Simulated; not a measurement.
```xyz
16
Lattice="0.0012 5.5928 5.6096 5.5928 0.0012 5.6096 5.5939 5.5939 0.0000" Properties=species:S:1:pos:R:3 pbc="T T T"
Zn    -0.0115    -0.0115    -0.0024
Zn     2.8085     2.8085    -0.0024
Zn     2.7964     0.0006     2.8170
Be     5.5934     2.7976     2.8145
Zn     0.0006     2.7964     2.8170
Be     2.7976     5.5934     2.8145
Zn     2.7855     2.7855     5.6072
Zn     5.6055     5.6055     5.6072
Se     1.3985     1.3985     1.4021
Se     4.1955     4.1955     1.5464
Se     4.2735     1.4777     4.1269
Se     6.9132     4.1174     4.1269
Se     1.4777     4.2735     4.1269
Se     4.1174     6.9132     4.1269
Se     4.1955     4.1955     7.0117
Se     6.9924     6.9924     7.1561
```

The mixing enthalpy is taken against the end members in the zinc blende type, relaxed in the same cell and mesh.

All values below come from PBE (plane waves to 420 eV, PAW). No spin–orbit coupling; PBE gaps are too small against experiment. Its k-point mesh 4×4×4, Fermi–Dirac width 0.01 eV.

Problem. Give the composition and order of this alloy cell, and its volume, bond lengths, mixing enthalpy and gap.

Solution. A 16-atom cell of (Zn,Be)Se started in the zinc blende structure, site fractions Zn 0.750, Be 0.250, short-range order -0.11 among the nearest mixed sites (0 is random, a negative value favours unlike neighbours), space group Amm2 at the end, an ordered arrangement that its symmetry holds.
* **volume per atom**: 21.93 Å³
* **Se–Zn bonds (within 1.22 times the sum of covalent radii)**: 2.464 Å on average, from 2.431 to 2.499 (24)
* **Be–Se bonds (within 1.22 times the sum of covalent radii)**: 2.315 Å on average, from 2.282 to 2.349 (8)
* **mixing enthalpy per site of the mixed sublattice**: 58 meV
* **departure of the mean lattice parameter from Vegard's line**: under 0.15 %, inside the noise of the relaxations
* **PBE gap over the mesh and listed points off it**: 1.63 eV
